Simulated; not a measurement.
The starting structures come from a database of crystals and need not be the phases stable at ambient conditions.

 Where the default PAW files enter, the runs use the earlier of the program's two default sets.

## Evanescent states of Ge (P4_32_12, not sure to be the ambient phase, 12 atoms a cell, 20.8 Å³ an atom) along the normal of (100)

Calculation: r2SCAN (plane waves, PAW).

The gap is the functional's own, uncorrected, and κ follows it; spin-orbit coupling is left out. Mid-gap values are interpolated between the computed energies.

Energies count from the valence-band top; κ is the least over a 6×4 mesh across the current.

```csv
E (eV),κ (1/Å),where
0.03,0.030,off Γ
0.09,0.048,off Γ
0.15,0.058,off Γ
0.21,…,off Γ
0.27,…,off Γ
0.33,…,off Γ
0.39,…,off Γ
0.45,…,off Γ
0.51,…,off Γ
0.57,0.056,off Γ
0.63,0.047,off Γ
0.69,0.034,off Γ
```

### Question
Complete the blanks.

### Answer

- 0.21, κ (1/Å): 0.063
- 0.27, κ (1/Å): 0.067
- 0.33, κ (1/Å): 0.068
- 0.39, κ (1/Å): 0.068
- 0.45, κ (1/Å): 0.065
- 0.51, κ (1/Å): 0.062
